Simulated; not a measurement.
Seebeck coefficient (μV/K, mean over directions) of n-type AlAs (F-43m) against carrier density, PBEsol, rigid bands. Computed gap 1.34 eV; densities at which minority carriers matter at this gap, or further valleys turn the trend, are left out. Conductivity mass 0.33 mₑ (harmonic mean over directions), N_c = 1.6e19 cm⁻³ at 300 K.

| electron density | 300 K | 500 K |
|---|---|---|
| 1e16 cm⁻³ | -853 | -921 |
| 1e17 cm⁻³ | -655 | -723 |
| 1e18 cm⁻³ | -457 | … |
| 3e18 cm⁻³ | … | -430 |
| 1e19 cm⁻³ | -263 | -328 |
| 3e19 cm⁻³ | … | -238 |
| 1e20 cm⁻³ | -99 | -149 |
| 3e20 cm⁻³ | -53 | -86 |
| 1e21 cm⁻³ | -29 | -48 |

Task: Complete the blanks.

Result: 
- 1e18 cm⁻³, 500 K: -524
- 3e18 cm⁻³, 300 K: -363
- 3e19 cm⁻³, 300 K: -177

Rigid bands with a gap fixed in temperature, one relaxation time for all states, no polarons or phonon drag, and whether or not such doping can be reached. Spin-orbit coupling is left out.
